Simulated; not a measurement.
Start of a relaxation of Ni, three planes-slab on hcp Ru, six planes-slab (a run towards one local minimum of the spacing) (facing atoms over hollows or bridges; layers strained to one cell; started ferromagnetic):

```
CELL_PARAMETERS angstrom
      2.68011     0.00000     0.00000
     -1.34005     2.32104     0.00000
      0.00000     0.00000    35.09000
ATOMIC_POSITIONS crystal
  Ru 0.33333 0.66667 0.25648
  Ru 0.66667 0.33333 0.31827
  Ru 0.33333 0.66667 0.38005
  Ru 0.66667 0.33333 0.44184
  Ru 0.33333 0.66667 0.50362
  Ru 0.66667 0.33333 0.56540
  Ni 0.00000 0.00000 0.62952
  Ni 0.33333 0.66667 0.68652
  Ni 0.66667 0.33333 0.74352
```
Starting moments (μB, in the order of the record's atoms Ru Ru Ru Ru Ru Ru Ni Ni Ni): 0.0 0.0 0.0 0.0 0.0 0.0 0.7 0.7 0.7.

Calculation: PBE+D3(BJ) (plane waves to 420 eV, PAW). Spin–orbit coupling is left out; the geometry lies near a switch of the D3 term's coordination numbers. Its k-point mesh 18×18×1, Fermi–Dirac width 0.05 eV. A dipole correction is on.

Held fixed: the whole cell; x and y of atoms 8, 9 are held; free forces relaxed under 0.012 eV/Å.

Task: What does it relax into, and how much energy is released?

Result: The energy falls by 0.218 eV, and the end has space group P3m1, which the start had and the run cannot lower; the largest move of an atom within the cell is 0.347 Å (Ni9).

```
CELL_PARAMETERS angstrom
      2.68011     0.00000     0.00000
     -1.34005     2.32104     0.00000
      0.00000     0.00000    35.09000
ATOMIC_POSITIONS crystal
  Ru 0.33333 0.66667 0.26335
  Ru 0.66667 0.33333 0.32243
  Ru 0.33333 0.66667 0.38330
  Ru 0.66667 0.33333 0.44519
  Ru 0.33333 0.66667 0.50577
  Ru 0.66667 0.33333 0.56591
  Ni 0.00000 0.00000 0.62541
  Ni 0.33333 0.66667 0.68023
  Ni 0.66667 0.33333 0.73362
```
Starting moments (μB, in the order of the record's atoms Ru Ru Ru Ru Ru Ru Ni Ni Ni): 0.0 0.0 0.0 0.0 0.0 0.0 0.7 0.7 0.7.
